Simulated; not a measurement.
Start from InP in the zinc blende structure (space group F-43m, No. 216; a = 5.9595 Å). Axes: x, y, z lie along the cube axes.

Computed with an electronic-structure code, PBE, PAW, cutoff 420 eV, no spin-orbit coupling.

Now apply this change: strain tensor (xx, yy, zz, yz, xz, xy) = (+0.67, −1.77, +0.16, −1.06, +1.58, −0.78) %; the atoms relax in the strained cell.

**Question.** Estimate the effect on the largest internal atomic displacement and stress.

**Answer.** The largest internal atomic displacement comes out as 0.019 Å; the stress (xx, yy, zz, yz, xz, xy; compression positive) is (0.19, 1.15, 0.43, 0.92, -1.30, 0.68) GPa.

No phonon test of stability was made.
